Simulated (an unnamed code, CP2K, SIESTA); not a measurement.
## One structure in several programs: CsCo2As2 (P1, 5 atoms in the cell)

Self-consistent single point, at a second geometry (atoms moved at random). First geometry:

```xyz
5
Lattice="-1.9005 1.9005 7.5396 1.9005 -1.9005 7.5396 1.9005 1.9005 -7.5396" Properties=species:S:1:pos:R:3 pbc="T T T"
Cs     0.0000     0.0000     0.0000
Co     0.0000     1.9005     3.7698
Co     1.9005     0.0000     3.7698
As     0.0000     0.0000     5.0668
As     0.0000     0.0000    10.0124
```

Second geometry:
```yaml
crystal:
  lattice:
    - [-1.90055, 1.90055, 7.53960]
    - [1.90055, -1.90055, 7.53960]
    - [1.90055, 1.90055, -7.53960]
  atoms:
    - { symbol: Cs, position: [0.00871, 0.99369, 0.00687] }
    - { symbol: Co, position: [0.74679, 0.25138, 0.49576] }
    - { symbol: Co, position: [0.25471, 0.74536, 0.49185] }
    - { symbol: As, position: [0.33009, 0.35703, 0.01598] }
    - { symbol: As, position: [0.65970, 0.65254, 0.98954] }
```

Shared settings, as the unnamed code writes them: kpoints.mp_grid.grid = 6 6 6; scf.occupations.method = gaussian; scf.occupations.width = 0.136 eV. Potentials and cutoffs stand in the table.

```tsv
code	model	ΔF from the first geometry (meV/atom)	pressure (GPa)	largest force (eV/Å)	cutoff
CP2K	PBEsol, GPW, DZVP-MOLOPT-SR-GTH basis, GTH-PBE potentials (GTH_POTENTIALS)	25.9	-0.86	1.874	grid 600 Ry
SIESTA	GGA PBEsol, numerical atomic orbitals TZP, PseudoDojo PBEsol standard norm-conserving potentials (rewritten from UPF to PSML)	27.1	-1.96	1.936	grid 300 Ry
unnamed code	PBEsol, PAW files made with PBE	26.7	-3.00	1.664	default
```

Size of the force on each atom (eV/Å): Sizes of forces hide their directions.

```csv
code,Cs1,Co2,Co3,As4,As5
CP2K,0.110,0.514,1.874,1.797,0.502
SIESTA,0.117,0.518,1.936,1.855,0.548
unnamed code,0.103,0.444,1.664,1.363,0.951
```

On the unnamed code's run: spin polarisation is off; with an odd number of electrons in the cell that forces a metal, and a magnetic state may lie lower.

The spread over the programs that give each value: ΔF from the first geometry within 1.2 meV/atom; pressure within 2.14 GPa; largest force within 0.272 eV/Å.

CP2K and SIESTA use small atom-centred bases, whose incompleteness enters pressures, forces and empty levels differently from a plane-wave cutoff. The unnamed code's pressure is given at a fixed set of plane waves, as the other plane-wave codes print theirs; with its correction for the finite basis it is -2.96 GPa.

The starting cell comes from a database of computed structures (which also holds hypothetical and non-ambient phases and stackings), without a prior relaxation at this level. Its lattice was rescaled by a random factor within 2.5 % of one. For this run, on top of that: atoms moved at random.

Keys are those of the unnamed code.
